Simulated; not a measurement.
# Response to strain in Ru

The parent structure is Ru in the hcp (Mg type) structure (space group P6_3/mmc, No. 194; relaxed with 0.1 eV smearing).

```
Ru
1.0
    2.70429     0.00000     0.00000
   -1.35214     2.34198     0.00000
    0.00000     0.00000     4.26291
Ru
2
Direct
  0.66667   0.33333   0.75000
  0.33333   0.66667   0.25000
```

Cartesian axes are those of the cell as printed.

Strains are applied to the cell and any free atomic positions relax.

The values are results of Kohn–Sham DFT with the r2SCAN functional, run with PAW and 500 eV plane waves, scalar-relativistic without spin-orbit coupling, not measurements.

Candidates:
(a) tensor shear ε_xz = +0.57 %
(b) tensor shear ε_xz = +0.86 %
(c) tensor shear ε_xz = +1.43 %
(d) tensor shear ε_xz = +2.00 %

Notes on the quantities. energy relative to the base: free energy F.

Task: Estimate the energy of each relative to the unstrained base, in meV/atom.

Result: (a) tensor shear ε_xz = +0.57 % (+1.1 meV/atom), (b) tensor shear ε_xz = +0.86 % (+2.4 meV/atom), (c) tensor shear ε_xz = +1.43 % (+6.8 meV/atom), (d) tensor shear ε_xz = +2.00 % (+13 meV/atom)

Stability against distortions was not tested. The final runs are not spin-polarised.
